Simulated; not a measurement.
Consider a (111) superlattice of 4 double layers of GaAs and 5 of InAs (both in the zinc blende type), in-plane lattice that of InP; the cell holds Ga4As9In5. The normal points from cation to anion along the bonds parallel to it, and slopes are taken along it.

Calculation: PBE (plane waves to 420 eV, PAW). Spin–orbit coupling is left out; PBE gaps are too small against experiment. Its k-point mesh 9×9×1, Fermi–Dirac width 0.01 eV.

**Question.** Predict its period and gap.

**Answer.** 
* **period**: 31.33 Å
* **in-plane lattice vector**: 4.214 Å
* **strain of bulk GaAs held on this lattice, in plane and along the normal**: +3.73 %, then -1.45 %
* **strain of bulk InAs held on this lattice, in plane and along the normal**: -3.66 %, then +2.19 %
* **PBE gap of the superlattice over the mesh and listed points off it**: under 0.05 eV
* **slope of the mean potential energy in GaAs**: -1.2 MV/cm × e
* **slope of the mean potential energy in InAs**: +0.8 MV/cm × e
